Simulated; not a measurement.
# SiF4 (I-43m, No. 217, 5 atoms in the cell)

These are rVV10 (plane waves, PAW) values and carry that method's errors.

Settings: plane-wave cutoff 520 eV, 10×10×10 k mesh, Fermi–Dirac smearing 0.01 eV, scalar-relativistic PAW data made under PBE.

Cell (relaxed at this level):

```cif
data_F4Si
_chemical_formula_sum 'Si1 F4'
_space_group_name_H-M_alt 'P 1'
_space_group_IT_number 1
_cell_length_a 4.62469
_cell_length_b 4.62469
_cell_length_c 4.62469
_cell_angle_alpha 109.471
_cell_angle_beta 109.471
_cell_angle_gamma 109.471
loop_
_space_group_symop_operation_xyz
  'x, y, z'
loop_
_atom_site_label
_atom_site_type_symbol
_atom_site_fract_x
_atom_site_fract_y
_atom_site_fract_z
_atom_site_occupancy
Si1 Si 0.00000 0.00000 0.00000 1
F1 F 0.65823 0.65823 0.65823 1
F2 F 0.00000 0.00000 0.34177 1
F3 F 0.00000 0.34177 0.00000 1
F4 F 0.34177 0.00000 0.00000 1
```

bulk modulus: 9.83 GPa
band gap: 7.44 eV (indirect)
smallest direct gap on the k points sampled: 8.17 eV

Note: the relaxation could not lower the start's symmetry, so the cell can be a saddle point above a distorted one.

It cost roughly 2.2 core-minutes of CPU time.
